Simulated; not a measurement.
The reference is TiB2 (space group P6/mmm, No. 191; a = 3.017 Å, c = 3.185 Å).

The values are results of PBEsol (PAW, no spin-orbit coupling), not measurements.

One change was made to it. Results:

| quantity | base | after |
|---|---|---|
| shortest interatomic distance | 1.742 Å | 1.734 Å |
| density | 4.59 g/cm³ | 4.67 g/cm³ |
| band gap | zero | zero |

### Question
Which change produced these results?
A) pressure −1 GPa
B) pressure 9 GPa
C) pressure 4.5 GPa

### Answer
C, pressure 4.5 GPa. For comparison, the density in the other runs: pressure −1 GPa gives 4.58 g/cm³; pressure 9 GPa gives 4.74 g/cm³.

A case with no gap was solved on a k-mesh chosen for an insulator, which is coarse for it. Load acts through the strain it causes; cell and atoms are relaxed under it. Whether these cells are dynamically stable was not tested. No other phases were tried under pressure. The final runs are not spin-polarised.
